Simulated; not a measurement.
**Response to strain in InCuS2**

The reference is InCuS₂ in the chalcopyrite structure (space group I-42d, No. 122; a = 5.5770 Å, c = 11.2344 Å). Axes: x, y, z lie along a, b, c of the conventional cell.

Strains are applied to the cell and any free atomic positions relax; under biaxial strain the out-of-plane vector relaxes too; under stress the whole cell relaxes.

Method: PBE (PAW, without spin-orbit coupling).

Notes on the quantities. energy relative to the base: free energy F; pressure: mean of the normal stresses, compression positive.

```csv
case,energy relative to the base,volume per atom,pressure
base,0 meV/atom,21.84 Å³,0.0 GPa
"biaxial strain −3.59 %, plane normal [001], relaxed out of plane",+13 meV/atom,21.22 Å³,1.8 GPa
"biaxial strain +0.99 %, plane normal [001], relaxed out of plane",+0.9 meV/atom,21.99 Å³,-0.4 GPa
"biaxial strain +1.27 %, plane normal [001], relaxed out of plane",+1.5 meV/atom,22.03 Å³,-0.6 GPa
uniaxial strain ε_zz = −0.41 %,+0.1 meV/atom,21.75 Å³,0.3 GPa
uniaxial strain ε_zz = +1.18 %,+0.8 meV/atom,22.10 Å³,-0.8 GPa
tensor shear ε_xy = −3.60 %,+13 meV/atom,21.81 Å³,0.0 GPa
"uniaxial stress, 1 GPa tension along x",+1.5 meV/atom,(withheld),–
```

Task: Some entries are withheld; estimate them.

Result: 
- uniaxial stress, 1 GPa tension along x, volume per atom: 21.95 Å³

A case with no gap was solved on a k-mesh chosen for an insulator, which is coarse for it. Beyond what the load breaks, stability against distortions was not tested. All final runs are without spin polarisation.
